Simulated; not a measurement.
## Au, response to strain

The parent structure is Au in the fcc (Cu type) structure (space group Fm-3m, No. 225; a = 4.0477 Å; relaxed with 0.1 eV smearing). Axes: x, y, z lie along the cube axes.

Strains are applied to the cell and any free atomic positions relax.

Calculations: LDA (PAW, no SOC).

Notes on the quantities. pressure: mean of the normal stresses, compression positive; energy relative to the base: free energy F.

```csv
variant,pressure,energy relative to the base,shortest interatomic distance
base,0.0 GPa,0 meV/atom,2.862 Å
uniaxial strain ε_zz = −2.50 %,5.3 GPa,+7.3 meV/atom,2.827 Å
uniaxial strain ε_zz = −2.00 %,4.2 GPa,+4.7 meV/atom,2.834 Å
uniaxial strain ε_zz = −1.50 %,3.1 GPa,+2.6 meV/atom,___
uniaxial strain ε_zz = −1.00 %,2.0 GPa,+1.1 meV/atom,2.848 Å
uniaxial strain ε_zz = −0.50 %,1.0 GPa,+0.3 meV/atom,___
uniaxial strain ε_zz = +0.50 %,-1.0 GPa,+0.3 meV/atom,2.862 Å
uniaxial strain ε_zz = +1.50 %,___,+2.4 meV/atom,2.862 Å
uniaxial strain ε_zz = +2.50 %,-4.4 GPa,+6.6 meV/atom,2.862 Å
uniaxial strain ε_zz = +3.00 %,-5.2 GPa,+9.4 meV/atom,2.862 Å
```

Task: What belongs in the blanks?

Result: 
- uniaxial strain ε_zz = −1.50 %, shortest interatomic distance: 2.841 Å
- uniaxial strain ε_zz = −0.50 %, shortest interatomic distance: 2.855 Å
- uniaxial strain ε_zz = +1.50 %, pressure: -2.8 GPa

No phonon test of stability was made.
